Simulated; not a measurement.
Work function of thin Zn slabs, named by the face of hcp Zn they were cut along, in PBE and in r2SCAN, in the program (plane waves, PAW). Symmetric slabs relaxed with PBE from ideal cuts in 1x1 cells (the lowest computed cut and spin start of each face; real faces may reconstruct in larger cells). Some slabs rearranged through their whole thickness as they relaxed: (10-10) went from staggered layers to five nearly flat ones, with atoms moving up to 0.57 Å, and in (10-12) atoms moved up to 1.02 Å. The values therefore compare the two functionals on the same slabs, and aren't those of the faces of thick hcp Zn (r2SCAN values are single points on the relaxed slabs). No spin-orbit coupling, no U.

```csv
face,PBE (eV),r2SCAN (eV)
(0001),3.98,4.05
(10-10),4.21,4.32
(10-11),4.16,4.26
(10-12),4.23,4.34
(10-13),4.13,4.23
(11-20),4.09,4.16
(11-21),4.20,?
(11-22),4.11,4.19
(11-23),4.20,4.30
```

### Question
Fit a straight line y = a·x + b by least squares to the 8 complete rows (x: PBE (eV); y: r2SCAN (eV)).

### Answer
the means are x̄ = 4.1387 and ȳ = 4.2313; Σ(x − x̄)² = 0.046088 and Σ(x − x̄)(y − ȳ) = 0.054513, so a = 1.183 and b = ȳ − a·x̄ = -0.664. The largest residual is 0.014.

### Question
What does the line predict for the withheld row, (11-21), and what did the calculation give?

### Answer
the line gives 4.30; the calculation gave 4.28, a miss of -0.02, larger than any residual of the fitted rows.

The program is an electronic-structure code.
